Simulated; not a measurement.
System: spinel ZnAl₂O₄. Method: PBE (plane waves, PAW).

Numerical settings: plane-wave cutoff 520 eV, 8×8×8 k mesh, Fermi–Dirac smearing 0.01 eV, scalar-relativistic PAW data made under PBE.

On both sides of the equilibrium volume: at 9.551 Å³/atom the pressure is 3.97 GPa and the direct gap at Γ 4.012 eV; at 9.940 Å³/atom they are -3.58 GPa and 3.717 eV. The fitted bulk modulus is 188 GPa.

Problem. Work out the volume deformation potential of this gap and its pressure coefficient, in two ways.

Solution. a_V = dE_g/d ln V = (3.717 − 4.012)/ln(9.940/9.551) = -7.39 eV. Since dP = −B d ln V, dE_g/dP = −a_V/B = 39 meV/GPa. Straight from the pressures: (4.012 − 3.717)/(3.97 − (-3.58)) = 39 meV/GPa. At this level and over this range the gap at Γ widens under pressure.

Note: the bulk modulus comes from volumes at which shape and atoms were relaxed.
